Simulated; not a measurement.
Sb(001) slab, cut from rhombohedral Sb: Sb24, 6 atomic planes, area 67 Å², cell height 21.3 Å with vacuum; both faces free, started from the bulk cut, in-plane cell fixed at 1.007 times the relaxed lattice. Method: PBE (plane waves, PAW). Mean temperature 650 K, 12.0 ps sampled after 11.4 ps of Langevin dynamics; k-points: 2x2x1 mesh shifted by half a step in the plane; no spin polarisation or spin-orbit coupling. So thin a slab has no true bulk in its middle, and the cell admits only reconstructions that fit it.

| plane (from the bottom) | atoms | start height (Å) | mean height (Å) | spread of site heights (Å) | rms motion, normal (Å) | rms motion, in plane (Å) | in-plane shift from the start (Å) | coordination |
|---|---|---|---|---|---|---|---|---|
| 1 | Sb4 | -4.64 | -4.87 | 0.00 | 0.23 | 0.24 | 0.16 | 3.6 |
| 2 | Sb4 | -3.10 | -3.34 | 0.01 | 0.24 | 0.23 | 0.14 | 6.2 |
| 3 | Sb4 | -0.77 | -0.77 | 0.00 | 0.17 | 0.18 | 0.01 | 6.2 |
| 4 | Sb4 | 0.77 | 0.76 | 0.01 | 0.17 | 0.18 | 0.02 | 6.1 |
| 5 | Sb4 | 3.10 | 3.35 | 0.00 | 0.26 | 0.24 | 0.14 | 6.0 |
| 6 | Sb4 | 4.64 | 4.88 | 0.01 | 0.24 | 0.25 | 0.16 | 3.7 |

| Item | Value |
|---|---|
| outer plane spacing | 1.53 Å against 1.54 Å at the start (0 %) |
| normal motion of the outer planes over that of the middle | 1.4 |
| in-plane diffusion | none seen within 12.0 ps |
| coordination in the top plane | 3-fold 43 %, 4-fold 43 %, 5-fold 13 % |
| mean vibrational (phonon) frequency | 2.6 THz |

A denser in-plane k-mesh moves the forces of one frame by 0.06 eV/Å rms. The shifted 2x2x1 mesh breaks the threefold symmetry of this face, so the in-plane shifts of the outer planes may be an artefact of the mesh and aren't evidence of a reconstruction. Bonds are counted up to Sb-Sb 4.10 Å; heights count from the centre of mass.
